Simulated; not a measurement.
Defect migration in 4H silicon carbide with all lengths changed by +1 %: C vacancy, charge state +2. The step: one C atom jumps into the vacancy from a nearby C site; the atom moves 3.12 Å along (-0.33, -0.67, 0.25) of the unit cell; the moving atom starts with neighbours Si at 1.86, 2 Si at 1.91, Si at 1.96 Å and ends with Si at 1.88, 2 Si at 1.92, Si at 1.94 Å. DFT values are from the program (plane-wave PAW, 420 eV unless said) in a cell of 72 host sites, spin-restricted, static, with no finite-size correction. The charge state is imposed; whether it is stable for some Fermi level was not computed. Forms of the defect that were not tried may lie lower. For the PBE band: the saddle point's order was not checked, and it lies on a symmetry element of the cell, where a band can be held.

```json
[
 {"Level": "CHGNet universal potential (has no charge state), its own band", "Forward barrier (eV)": "2.90", "Cost of the band or of the saddle's single point": "-"},
 {"Level": "PBE, a 2×2×2 k-point mesh shifted by half a step along c, band relaxed", "Forward barrier (eV)": "5.02", "Cost of the band or of the saddle's single point": "about 50 core-minutes (a rough figure)"}
]
```

The program is a quantum-chemistry and plane-wave code.
